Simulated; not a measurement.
Electronic density of states of amorphous gallium oxide (Ga28O42), density 4.62 g/cm³, on a 2×2×2 Γ-centred mesh with a Gaussian width of 0.1 eV; energies count from the Fermi level, whose place inside the gap is arbitrary. Cell and mesh are small, so fine structure isn't converged. Method: PBE, scalar-relativistic without spin-orbit coupling (plane waves to 420 eV, PAW). Sampling: a 2×2×2 Γ-centred mesh; Fermi-Dirac width 0.02 eV; no spin polarisation. At PBE the levels at the filled edge of the gap are localised (band-tail or defect states), and the nearest spread-out levels lie 1.9 eV apart at the zone centre.

The cell was made by melting and quenching with the CHGNet potential and then relaxed with DFT. O atoms were pushed apart under 1.9 Å during the dynamics, to hinder bonds among them. The hot cell started wider than the set density and was brought back towards it in steps. It is the lowest in DFT energy of 2 quenches. It is a model cell: composition and starting density were chosen by hand, and all elements were melted together. No dispersion term was used. Its density started from a set value of 4.56 and ended at 4.62 g/cm³. The quench (nominally 53 K/ps over its main leg) was far faster than any real one, so the model tends to hold more defects than a real film. One small periodic cell is one sample of the glass; other quenches scatter about these values. The volume was free in the relaxation, at fixed shape. Stress components on the final sampling reach 1.8 GPa.

```json
[
 {"E - EF (eV)": "-12.00", "states/(eV atom)": "0.00"},
 {"E - EF (eV)": "-11.90", "states/(eV atom)": "0.00"},
 {"E - EF (eV)": "-11.80", "states/(eV atom)": "0.00"},
 {"E - EF (eV)": "-11.70", "states/(eV atom)": "0.00"},
 {"E - EF (eV)": "-11.60", "states/(eV atom)": "0.00"},
 {"E - EF (eV)": "-11.50", "states/(eV atom)": "0.00"},
 {"E - EF (eV)": "-11.40", "states/(eV atom)": "0.00"},
 {"E - EF (eV)": "-11.30", "states/(eV atom)": "0.00"},
 {"E - EF (eV)": "-11.20", "states/(eV atom)": "0.00"},
 {"E - EF (eV)": "-11.10", "states/(eV atom)": "0.00"},
 {"E - EF (eV)": "-11.00", "states/(eV atom)": "0.00"},
 {"E - EF (eV)": "-10.90", "states/(eV atom)": "0.00"},
 {"E - EF (eV)": "-10.80", "states/(eV atom)": "0.00"},
 {"E - EF (eV)": "-10.70", "states/(eV atom)": "0.00"},
 {"E - EF (eV)": "-10.60", "states/(eV atom)": "0.00"},
 {"E - EF (eV)": "-10.50", "states/(eV atom)": "0.00"},
 {"E - EF (eV)": "-10.40", "states/(eV atom)": "0.00"},
 {"E - EF (eV)": "-10.30", "states/(eV atom)": "0.00"},
 {"E - EF (eV)": "-10.20", "states/(eV atom)": "0.00"},
 {"E - EF (eV)": "-10.10", "states/(eV atom)": "0.00"},
 {"E - EF (eV)": "-10.00", "states/(eV atom)": "0.00"},
 {"E - EF (eV)": "-9.90", "states/(eV atom)": "0.00"},
 {"E - EF (eV)": "-9.80", "states/(eV atom)": "0.00"},
 {"E - EF (eV)": "-9.70", "states/(eV atom)": "0.00"},
 {"E - EF (eV)": "-9.60", "states/(eV atom)": "0.00"},
 {"E - EF (eV)": "-9.50", "states/(eV atom)": "0.00"},
 {"E - EF (eV)": "-9.40", "states/(eV atom)": "0.00"},
 {"E - EF (eV)": "-9.30", "states/(eV atom)": "0.00"},
 {"E - EF (eV)": "-9.20", "states/(eV atom)": "0.00"},
 {"E - EF (eV)": "-9.10", "states/(eV atom)": "0.00"},
 {"E - EF (eV)": "-9.00", "states/(eV atom)": "0.00"},
 {"E - EF (eV)": "-8.90", "states/(eV atom)": "0.00"},
 {"E - EF (eV)": "-8.80", "states/(eV atom)": "0.00"},
 {"E - EF (eV)": "-8.70", "states/(eV atom)": "0.00"},
 {"E - EF (eV)": "-8.60", "states/(eV atom)": "0.00"},
 {"E - EF (eV)": "-8.50", "states/(eV atom)": "0.00"},
 {"E - EF (eV)": "-8.40", "states/(eV atom)": "0.00"},
 {"E - EF (eV)": "-8.30", "states/(eV atom)": "0.00"},
 {"E - EF (eV)": "-8.20", "states/(eV atom)": "0.00"},
 {"E - EF (eV)": "-8.10", "states/(eV atom)": "0.00"},
 {"E - EF (eV)": "-8.00", "states/(eV atom)": "0.00"},
 {"E - EF (eV)": "-7.90", "states/(eV atom)": "0.02"},
 {"E - EF (eV)": "-7.80", "states/(eV atom)": "0.14"},
 {"E - EF (eV)": "-7.70", "states/(eV atom)": "0.24"},
 {"E - EF (eV)": "-7.60", "states/(eV atom)": "0.25"},
 {"E - EF (eV)": "-7.50", "states/(eV atom)": "0.27"},
 {"E - EF (eV)": "-7.40", "states/(eV atom)": "0.30"},
 {"E - EF (eV)": "-7.30", "states/(eV atom)": "0.38"},
 {"E - EF (eV)": "-7.20", "states/(eV atom)": "0.42"},
 {"E - EF (eV)": "-7.10", "states/(eV atom)": "0.33"},
 {"E - EF (eV)": "-7.00", "states/(eV atom)": "0.32"},
 {"E - EF (eV)": "-6.90", "states/(eV atom)": "0.36"},
 {"E - EF (eV)": "-6.80", "states/(eV atom)": "0.36"},
 {"E - EF (eV)": "-6.70", "states/(eV atom)": "0.33"},
 {"E - EF (eV)": "-6.60", "states/(eV atom)": "0.30"},
 {"E - EF (eV)": "-6.50", "states/(eV atom)": "0.32"},
 {"E - EF (eV)": "-6.40", "states/(eV atom)": "0.29"},
 {"E - EF (eV)": "-6.30", "states/(eV atom)": "0.27"},
 {"E - EF (eV)": "-6.20", "states/(eV atom)": "0.27"},
 {"E - EF (eV)": "-6.10", "states/(eV atom)": "0.28"},
 {"E - EF (eV)": "-6.00", "states/(eV atom)": "0.25"},
 {"E - EF (eV)": "-5.90", "states/(eV atom)": "0.25"},
 {"E - EF (eV)": "-5.80", "states/(eV atom)": "0.27"},
 {"E - EF (eV)": "-5.70", "states/(eV atom)": "0.24"},
 {"E - EF (eV)": "-5.60", "states/(eV atom)": "0.24"},
 {"E - EF (eV)": "-5.50", "states/(eV atom)": "0.27"},
 {"E - EF (eV)": "-5.40", "states/(eV atom)": "0.32"},
 {"E - EF (eV)": "-5.30", "states/(eV atom)": "0.42"},
 {"E - EF (eV)": "-5.20", "states/(eV atom)": "0.44"},
 {"E - EF (eV)": "-5.10", "states/(eV atom)": "0.40"},
 {"E - EF (eV)": "-5.00", "states/(eV atom)": "0.44"},
 {"E - EF (eV)": "-4.90", "states/(eV atom)": "0.47"},
 {"E - EF (eV)": "-4.80", "states/(eV atom)": "0.50"},
 {"E - EF (eV)": "-4.70", "states/(eV atom)": "0.53"},
 {"E - EF (eV)": "-4.60", "states/(eV atom)": "0.48"},
 {"E - EF (eV)": "-4.50", "states/(eV atom)": "0.49"},
 {"E - EF (eV)": "-4.40", "states/(eV atom)": "0.53"},
 {"E - EF (eV)": "-4.30", "states/(eV atom)": "0.53"},
 {"E - EF (eV)": "-4.20", "states/(eV atom)": "0.52"},
 {"E - EF (eV)": "-4.10", "states/(eV atom)": "0.58"},
 {"E - EF (eV)": "-4.00", "states/(eV atom)": "0.58"},
 {"E - EF (eV)": "-3.90", "states/(eV atom)": "0.52"},
 {"E - EF (eV)": "-3.80", "states/(eV atom)": "0.56"},
 {"E - EF (eV)": "-3.70", "states/(eV atom)": "0.63"},
 {"E - EF (eV)": "-3.60", "states/(eV atom)": "0.64"},
 {"E - EF (eV)": "-3.50", "states/(eV atom)": "0.68"},
 {"E - EF (eV)": "-3.40", "states/(eV atom)": "0.72"},
 {"E - EF (eV)": "-3.30", "states/(eV atom)": "0.66"},
 {"E - EF (eV)": "-3.20", "states/(eV atom)": "0.61"},
 {"E - EF (eV)": "-3.10", "states/(eV atom)": "0.63"},
 {"E - EF (eV)": "-3.00", "states/(eV atom)": "0.70"},
 {"E - EF (eV)": "-2.90", "states/(eV atom)": "0.72"},
 {"E - EF (eV)": "-2.80", "states/(eV atom)": "0.68"},
 {"E - EF (eV)": "-2.70", "states/(eV atom)": "0.67"},
 {"E - EF (eV)": "-2.60", "states/(eV atom)": "0.72"},
 {"E - EF (eV)": "-2.50", "states/(eV atom)": "0.75"},
 {"E - EF (eV)": "-2.40", "states/(eV atom)": "0.72"},
 {"E - EF (eV)": "-2.30", "states/(eV atom)": "0.78"},
 {"E - EF (eV)": "-2.20", "states/(eV atom)": "0.84"},
 {"E - EF (eV)": "-2.10", "states/(eV atom)": "0.80"},
 {"E - EF (eV)": "-2.00", "states/(eV atom)": "0.85"},
 {"E - EF (eV)": "-1.90", "states/(eV atom)": "0.97"},
 {"E - EF (eV)": "-1.80", "states/(eV atom)": "1.00"},
 {"E - EF (eV)": "-1.70", "states/(eV atom)": "0.96"},
 {"E - EF (eV)": "-1.60", "states/(eV atom)": "0.89"},
 {"E - EF (eV)": "-1.50", "states/(eV atom)": "0.73"},
 {"E - EF (eV)": "-1.40", "states/(eV atom)": "0.70"},
 {"E - EF (eV)": "-1.30", "states/(eV atom)": "0.85"},
 {"E - EF (eV)": "-1.20", "states/(eV atom)": "0.71"},
 {"E - EF (eV)": "-1.10", "states/(eV atom)": "0.40"},
 {"E - EF (eV)": "-1.00", "states/(eV atom)": "0.29"},
 {"E - EF (eV)": "-0.90", "states/(eV atom)": "0.18"},
 {"E - EF (eV)": "-0.80", "states/(eV atom)": "0.16"},
 {"E - EF (eV)": "-0.70", "states/(eV atom)": "0.07"},
 {"E - EF (eV)": "-0.60", "states/(eV atom)": "0.01"},
 {"E - EF (eV)": "-0.50", "states/(eV atom)": "0.00"},
 {"E - EF (eV)": "-0.40", "states/(eV atom)": "0.00"},
 {"E - EF (eV)": "-0.30", "states/(eV atom)": "0.00"},
 {"E - EF (eV)": "-0.20", "states/(eV atom)": "0.00"},
 {"E - EF (eV)": "-0.10", "states/(eV atom)": "0.00"},
 {"E - EF (eV)": "0.00", "states/(eV atom)": "0.00"},
 {"E - EF (eV)": "0.10", "states/(eV atom)": "0.00"},
 {"E - EF (eV)": "0.20", "states/(eV atom)": "0.00"},
 {"E - EF (eV)": "0.30", "states/(eV atom)": "0.00"},
 {"E - EF (eV)": "0.40", "states/(eV atom)": "0.00"},
 {"E - EF (eV)": "0.50", "states/(eV atom)": "0.00"},
 {"E - EF (eV)": "0.60", "states/(eV atom)": "0.00"},
 {"E - EF (eV)": "0.70", "states/(eV atom)": "0.02"},
 {"E - EF (eV)": "0.80", "states/(eV atom)": "0.01"},
 {"E - EF (eV)": "0.90", "states/(eV atom)": "0.00"},
 {"E - EF (eV)": "1.00", "states/(eV atom)": "0.00"},
 {"E - EF (eV)": "1.10", "states/(eV atom)": "0.00"},
 {"E - EF (eV)": "1.20", "states/(eV atom)": "0.00"},
 {"E - EF (eV)": "1.30", "states/(eV atom)": "0.00"},
 {"E - EF (eV)": "1.40", "states/(eV atom)": "0.00"},
 {"E - EF (eV)": "1.50", "states/(eV atom)": "0.01"},
 {"E - EF (eV)": "1.60", "states/(eV atom)": "0.04"},
 {"E - EF (eV)": "1.70", "states/(eV atom)": "0.07"},
 {"E - EF (eV)": "1.80", "states/(eV atom)": "0.05"},
 {"E - EF (eV)": "1.90", "states/(eV atom)": "0.04"},
 {"E - EF (eV)": "2.00", "states/(eV atom)": "0.02"},
 {"E - EF (eV)": "2.10", "states/(eV atom)": "0.04"},
 {"E - EF (eV)": "2.20", "states/(eV atom)": "0.06"},
 {"E - EF (eV)": "2.30", "states/(eV atom)": "0.08"},
 {"E - EF (eV)": "2.40", "states/(eV atom)": "0.09"},
 {"E - EF (eV)": "2.50", "states/(eV atom)": "0.08"},
 {"E - EF (eV)": "2.60", "states/(eV atom)": "0.08"},
 {"E - EF (eV)": "2.70", "states/(eV atom)": "0.08"},
 {"E - EF (eV)": "2.80", "states/(eV atom)": "0.06"},
 {"E - EF (eV)": "2.90", "states/(eV atom)": "0.05"},
 {"E - EF (eV)": "3.00", "states/(eV atom)": "0.05"},
 {"E - EF (eV)": "3.10", "states/(eV atom)": "0.06"},
 {"E - EF (eV)": "3.20", "states/(eV atom)": "0.08"},
 {"E - EF (eV)": "3.30", "states/(eV atom)": "0.11"},
 {"E - EF (eV)": "3.40", "states/(eV atom)": "0.13"},
 {"E - EF (eV)": "3.50", "states/(eV atom)": "0.17"},
 {"E - EF (eV)": "3.60", "states/(eV atom)": "0.14"},
 {"E - EF (eV)": "3.70", "states/(eV atom)": "0.14"},
 {"E - EF (eV)": "3.80", "states/(eV atom)": "0.16"},
 {"E - EF (eV)": "3.90", "states/(eV atom)": "0.19"},
 {"E - EF (eV)": "4.00", "states/(eV atom)": "0.18"},
 {"E - EF (eV)": "4.10", "states/(eV atom)": "0.17"},
 {"E - EF (eV)": "4.20", "states/(eV atom)": "0.23"},
 {"E - EF (eV)": "4.30", "states/(eV atom)": "0.22"},
 {"E - EF (eV)": "4.40", "states/(eV atom)": "0.20"},
 {"E - EF (eV)": "4.50", "states/(eV atom)": "0.22"},
 {"E - EF (eV)": "4.60", "states/(eV atom)": "0.26"},
 {"E - EF (eV)": "4.70", "states/(eV atom)": "0.26"},
 {"E - EF (eV)": "4.80", "states/(eV atom)": "0.25"},
 {"E - EF (eV)": "4.90", "states/(eV atom)": "0.27"},
 {"E - EF (eV)": "5.00", "states/(eV atom)": "0.33"},
 {"E - EF (eV)": "5.10", "states/(eV atom)": "0.30"},
 {"E - EF (eV)": "5.20", "states/(eV atom)": "0.27"},
 {"E - EF (eV)": "5.30", "states/(eV atom)": "0.29"},
 {"E - EF (eV)": "5.40", "states/(eV atom)": "0.27"},
 {"E - EF (eV)": "5.50", "states/(eV atom)": "0.30"},
 {"E - EF (eV)": "5.60", "states/(eV atom)": "0.35"},
 {"E - EF (eV)": "5.70", "states/(eV atom)": "0.32"},
 {"E - EF (eV)": "5.80", "states/(eV atom)": "0.35"},
 {"E - EF (eV)": "5.90", "states/(eV atom)": "0.37"},
 {"E - EF (eV)": "6.00", "states/(eV atom)": "0.34"},
 {"E - EF (eV)": "6.10", "states/(eV atom)": "0.34"},
 {"E - EF (eV)": "6.20", "states/(eV atom)": "0.33"},
 {"E - EF (eV)": "6.30", "states/(eV atom)": "0.38"},
 {"E - EF (eV)": "6.40", "states/(eV atom)": "0.34"},
 {"E - EF (eV)": "6.50", "states/(eV atom)": "0.30"},
 {"E - EF (eV)": "6.60", "states/(eV atom)": "0.34"},
 {"E - EF (eV)": "6.70", "states/(eV atom)": "0.34"},
 {"E - EF (eV)": "6.80", "states/(eV atom)": "0.33"},
 {"E - EF (eV)": "6.90", "states/(eV atom)": "0.36"},
 {"E - EF (eV)": "7.00", "states/(eV atom)": "0.42"},
 {"E - EF (eV)": "7.10", "states/(eV atom)": "0.41"},
 {"E - EF (eV)": "7.20", "states/(eV atom)": "0.36"},
 {"E - EF (eV)": "7.30", "states/(eV atom)": "0.33"},
 {"E - EF (eV)": "7.40", "states/(eV atom)": "0.31"},
 {"E - EF (eV)": "7.50", "states/(eV atom)": "0.33"}
]
```

The level gap on this mesh is 1.51 eV; the broadening fills part of it in the curve.
